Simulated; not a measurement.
Defect: Au vacancy in Al2Au (Fm-3m), neutral cell. The step: one Al neighbour of the other sublattice jumps into the vacancy and becomes an antisite; the atom moves 2.10 Å along (-0.20, 0.20, 0.20) of the unit cell; from a vacant Au site with 8 nearest neighbours to a vacant Al site with 4 nearest neighbours, Al on the Au site 2.62 Å away; the moving atom starts with neighbours Al at 2.84, 2 Al at 2.85, 2 Al at 3.11, Al at 3.22; 3 Au at 2.65 Å and ends with 2 Al at 2.63, Al at 2.67, 2 Al at 2.70, Al at 2.72, Al at 2.84 Å. DFT values are from the program (plane-wave PAW, 420 eV unless said) in a cell of 48 host sites (12.1 × 12.1 × 6.1 Å, so the defect's images are only 6.1 Å apart along the short axis and the barriers may shift in a larger cell), spin-restricted, static, with no finite-size correction. Forms of the defect that were not tried may lie lower. For the PBE band: the saddle point's order was not checked, and it lies on a symmetry element of the cell, where a band can be held.

| Level | Forward barrier (eV) | Cost of the band or of the saddle's single point |
|---|---|---|
| CHGNet universal potential (has no charge state), its own band | 0.34 | - |
| PBE, a 2×2×3 k-point mesh shifted by half a step, band relaxed | 0.44 | very roughly 50 core-minutes |
| PBE, a 3×3×5 k-point mesh shifted by half a step, same geometries | 0.43 | around 10 core-minutes (rough) |
| r2SCAN at 500 eV, a 2×2×3 k-point mesh shifted by half a step, same geometries | ___ | around 5 core-minutes (rough) |

Problem. What belongs in the gaps?

Solution. 
- r2SCAN at 500 eV, a 2×2×3 k-point mesh shifted by half a step, same geometries, Forward barrier (eV): 0.45

The program is a quantum-chemistry and plane-wave code.
